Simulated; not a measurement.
Step 4 of a relaxation of a melt-quenched model of amorphous C$_{64}$. It is a model cell: composition and starting density were chosen by hand, and all elements were melted together.

```
CELL_PARAMETERS angstrom
      8.51563     0.00000     0.00000
      0.00000     8.51563     0.00000
      0.00000     0.00000     8.51563
ATOMIC_POSITIONS crystal
  C  0.62106 0.23238 0.63444
  C  0.41053 0.95007 0.04723
  C  0.12542 0.90396 0.53706
  C  0.34854 0.23007 0.17719
  C  0.82435 0.79714 0.92244
  C  0.30008 0.07450 0.11788
  C  0.64503 0.07663 0.57642
  C  0.92134 0.55173 0.34824
  C  0.53716 0.44863 0.18005
  C  0.41974 0.67874 0.91478
  C  0.86630 0.41635 0.67781
  C  0.76794 0.32265 0.17106
  C  0.48271 0.32923 0.64786
  C  0.03431 0.67191 0.39295
  C  0.65797 0.82611 0.92747
  C  0.43369 0.55069 0.24343
  C  0.26768 0.51606 0.22904
  C  0.88398 0.14648 0.65445
  C  0.37662 0.52122 0.85158
  C  0.19276 0.63990 0.34359
  C  0.58222 0.95131 0.01585
  C  0.34020 0.80001 0.00380
  C  0.24266 0.44117 0.91970
  C  0.05162 0.36343 0.68051
  C  0.02185 0.58355 0.87796
  C  0.83183 0.87871 0.50814
  C  0.33508 0.27146 0.59416
  C  0.75530 0.58234 0.31344
  C  0.98853 0.39787 0.31907
  C  0.99216 0.81568 0.48241
  C  0.88093 0.65858 0.83704
  C  0.63831 0.69670 0.37403
  C  0.32025 0.72703 0.40418
  C  0.28098 0.85325 0.49892
  C  0.92403 0.28411 0.20997
  C  0.20311 0.51415 0.06863
  C  0.62390 0.57808 0.75925
  C  0.91691 0.90245 0.01069
  C  0.69646 0.46409 0.21691
  C  0.17965 0.35611 0.54643
  C  0.64732 0.21924 0.11526
  C  0.10040 0.45204 0.82003
  C  0.14795 0.06224 0.60715
  C  0.85469 0.04130 0.07519
  C  0.78867 0.55818 0.73795
  C  0.55764 0.95281 0.51289
  C  0.10624 0.63077 0.01739
  C  0.17554 0.78198 0.02916
  C  0.04046 0.17465 0.66811
  C  0.80395 0.02509 0.58346
  C  0.98017 0.13875 0.14243
  C  0.25634 0.33536 0.26893
  C  0.69048 0.06833 0.07089
  C  0.07939 0.90991 0.03971
  C  0.30822 0.10586 0.58577
  C  0.49161 0.47356 0.73792
  C  0.57028 0.70573 0.85797
  C  0.47324 0.67031 0.34449
  C  0.13718 0.34743 0.39240
  C  0.49900 0.29438 0.13271
  C  0.13130 0.05368 0.10837
  C  0.39538 0.97007 0.53291
  C  0.78164 0.27974 0.66861
  C  0.67519 0.83094 0.46227
```

Method: PBE-D3(BJ), scalar-relativistic without spin-orbit coupling (plane waves to 420 eV, PAW). Sampling: one k-point at (1/4, 1/4, 1/4); Fermi-Dirac width 0.05 eV; no spin polarisation.

Problem. Predict the force on each atom.

Solution. 
```csv
atom,Fx,Fy,Fz
C1,0.16,-0.04,0.05
C2,-0.12,0.16,-0.34
C3,-0.09,-0.02,0.00
C4,0.08,0.02,-0.01
C5,0.02,-0.03,-0.04
C6,0.03,-0.13,0.22
C7,0.02,-0.07,0.05
C8,0.02,0.07,-0.03
C9,-0.13,-0.03,0.09
C10,0.05,0.08,0.01
C11,-0.10,-0.08,0.10
C12,0.04,-0.09,0.03
C13,-0.11,-0.01,-0.01
C14,0.06,-0.13,0.09
C15,-0.02,0.03,0.07
C16,0.03,-0.02,-0.04
C17,-0.08,0.12,-0.10
C18,0.17,0.01,-0.31
C19,-0.08,-0.23,-0.05
C20,0.00,-0.03,0.01
C21,-0.02,-0.06,-0.02
C22,-0.03,-0.06,0.09
C23,0.08,0.24,-0.06
C24,0.05,0.08,0.13
C25,-0.02,-0.01,0.03
C26,0.04,0.09,0.01
C27,0.07,0.01,0.05
C28,-0.01,0.01,-0.03
C29,-0.03,0.01,-0.01
C30,0.04,0.02,-0.03
C31,0.03,0.03,0.04
C32,0.07,0.02,0.04
C33,0.00,0.02,-0.05
C34,0.03,0.03,-0.04
C35,-0.01,0.00,0.00
C36,0.02,-0.17,0.01
C37,0.12,-0.01,-0.02
C38,-0.06,0.02,0.00
C39,0.04,0.02,0.12
C40,0.00,0.02,0.18
C41,-0.04,0.00,0.00
C42,0.00,-0.09,-0.02
C43,0.13,0.00,0.02
C44,-0.01,-0.02,-0.01
C45,0.02,-0.02,0.00
C46,-0.07,0.05,0.04
C47,-0.03,0.11,-0.07
C48,0.05,0.15,-0.03
C49,-0.12,0.00,0.04
C50,-0.07,-0.02,0.10
C51,0.04,0.08,-0.07
C52,-0.14,-0.11,-0.03
C53,0.03,0.06,0.05
C54,0.17,-0.08,0.06
C55,-0.13,-0.04,0.00
C56,-0.03,0.06,0.08
C57,-0.07,-0.02,0.02
C58,-0.03,0.01,0.01
C59,0.11,0.01,-0.20
C60,0.00,-0.02,0.00
C61,-0.02,-0.01,-0.02
C62,0.04,-0.07,0.00
C63,-0.13,0.19,-0.15
C64,-0.04,-0.07,-0.03
```
(forces in eV/Å)
